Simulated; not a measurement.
For ZnS (R3m, No. 160, 36 atoms in the primitive rhombohedral cell, with a and c given for the hexagonal cell, which is three times as large; start mp-1201158; a measured phase of this formula has another space group), PBEsol (plane waves, PAW) gives:

* **equilibrium lattice constant a**: 3.786 Å
* **c axis length**: 167.201 Å
* **cohesive energy**: 3.30 eV/atom
* **band gap**: 2.11 eV

**Question.** What does r²SCAN (plane waves, PAW) give for the same quantities?

**Answer.** 
- lattice constant a: 3.809 Å (increases by 0.6 %)
- lattice parameter c: 168.222 Å (grows by 0.6 %)
- cohesive energy: 3.19 eV/atom (drops by 0.11 eV/atom)
- band gap: 2.73 eV (grows by 0.62 eV)

Changes are worked out from the printed values.

Unless a cell is named, each level is at its own relaxed cell.

Density-functional gaps are differences of (generalised) Kohn–Sham levels.

Caveats: the relaxation could not lower the start's symmetry, so the cell can be a saddle point above a distorted one (PBEsol, r²SCAN). The program's density-functional and Hartree–Fock values are scalar-relativistic unless marked +SOC, with PAW data made under PBE.

A start named mp-… is a Materials Project structure, which need not be a measured phase.
